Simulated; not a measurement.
Base system: GeSe (space group P6_3mc, No. 186; a = 4.7103 Å, c = 5.6850 Å; a hypothetical phase, not in the database extracts checked). Axes: x lies along a and z along c of the hexagonal cell.

Calculations: PBEsol, without spin-orbit coupling.

Free-standing slabs (4 atom(s) a layer) normal to the y axis with 15 Å of vacuum; in-plane cell held at bulk.

One change was made to it. Results:

```tsv
quantity	base	after
band gap	0.54 eV	0.25 eV
gap character	–	indirect, k = (0.429, 0, 0) in the run's primitive reciprocal basis → Z
```

Q: Name the change that was made.
(A) 3 layers
(B) 1 layer
(C) 2 layers

A: A, 3 layers. For comparison, the band gap in the other runs: 1 layer gives 1.07 eV; 2 layers gives 0.13 eV.

Whether these cells are dynamically stable was not tested. The zero or small gap of GeSe can change with the level of theory. Labels are those of the standard path for the cell's own space group.
